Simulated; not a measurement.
Given:

End structure of H on the unreconstructed (001) (indexed on the two-atom tetragonal cell) surface of TiAl (top plane Al), one in a 2x2 cell, started at the site 'top Al':

```yaml
crystal:
  lattice:
    - [5.65099, 0.00000, 0.00000]
    - [0.00000, 5.65099, 0.00000]
    - [0.00000, 0.00000, 27.50000]
  atoms:
    - { symbol: Al, position: [0.00000, 0.00000, 0.35580] }
    - { symbol: Al, position: [0.00000, 0.50000, 0.35580] }
    - { symbol: Al, position: [0.50000, 0.00000, 0.35580] }
    - { symbol: Al, position: [0.50000, 0.50000, 0.35580] }
    - { symbol: Ti, position: [0.25000, 0.25000, 0.42511] }
    - { symbol: Ti, position: [0.25000, 0.75000, 0.42511] }
    - { symbol: Ti, position: [0.75000, 0.25000, 0.42511] }
    - { symbol: Ti, position: [0.75000, 0.75000, 0.42511] }
    - { symbol: Al, position: [0.00000, 0.00000, 0.50011] }
    - { symbol: Al, position: [0.00000, 0.50000, 0.50016] }
    - { symbol: Al, position: [0.50000, 0.00000, 0.50016] }
    - { symbol: Al, position: [0.50000, 0.50000, 0.50014] }
    - { symbol: Ti, position: [0.24808, 0.24808, 0.57550] }
    - { symbol: Ti, position: [0.24808, 0.75192, 0.57550] }
    - { symbol: Ti, position: [0.75192, 0.24808, 0.57550] }
    - { symbol: Ti, position: [0.75192, 0.75192, 0.57550] }
    - { symbol: Al, position: [0.00000, 0.00000, 0.64958] }
    - { symbol: Al, position: [0.00000, 0.50000, 0.64206] }
    - { symbol: Al, position: [0.50000, 0.00000, 0.64206] }
    - { symbol: Al, position: [0.50000, 0.50000, 0.64290] }
    - { symbol: H, position: [0.00000, 0.00000, 0.70844] }
```

Model: 21-atom slab, 7.9 Å thick at the start under the adsorbate (thin: gaps and levels are the slab's own), 5x5x1 mesh, Fermi-Dirac 0.1 eV, dipole correction, 8 atoms held, the rest relaxed; held to the start's symmetry, so lower structures may exist; no spin, no spin-orbit, no U, no dispersion correction.

Negative values mean binding.

Q: What adsorption energy against ½ H2(g) does PBE give?

A: -25 kJ/mol

Q: What shift of the top vacuum level, measured from the bottom one, against the same slab when clean does PBE give?

A: 0.39 eV

Q: Estimate the change of the work function that PBE returns for this input.

A: 0.36 eV
